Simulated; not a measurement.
Step by step: reaction energy

Subject: the reaction energy. Reaction: 23/4 C (Pm-3n) + Na (bcc) → 1/4 Na4C23 (Pm-3n). The sign is products less reactants.

Na4C23 (Pm-3n), 54 atoms in the cell; this is a structure built by hand that this text hasn't matched to a measured one. Conventional cell: a = b = c = 7.0316 Å, α = β = γ = 90.00°.

C (Pm-3n), 46 atoms in the cell; this is a structure built by hand that this text hasn't matched to a measured one. Conventional cell: a = 6.6975 Å, b = 6.6975 Å, c = 6.6975 Å, α = 90.00°, β = 90.00°, γ = 90.00°.

Setting: static, neutral cells (PAW) whose structures rest at the PBE level. The program runs with its default PAW set. The Na4C23 and C cells are relaxed on a coarser mesh till forces fall under 0.03 eV/Å; only the C cell's start was prepared with the learned potential CHGNet. A dispersion term (D3(BJ), or D4 for r2SCAN) was computed beside these levels and is taken off wherever the name lacks it.

Total energies of the cells in eV, at zero smearing width. They compare only within one column; the weights balance every element.

```csv
cell,atoms,weight,PBE
Na4C23 (Pm-3n),54,+1,-23391.48317
C (Pm-3n),46,−1,-11532.33607
Na (bcc),1,−8,-1486.41625
```

PBE: (-23391.48317) − (-11532.33607) − 8 × (-1486.41625) = 32.183 eV; dividing by 8 gives 4.02 eV.

What follows from the PBE value: Per mole of the reaction as written, 4.023 eV × 96.485 = 388.2 kJ.
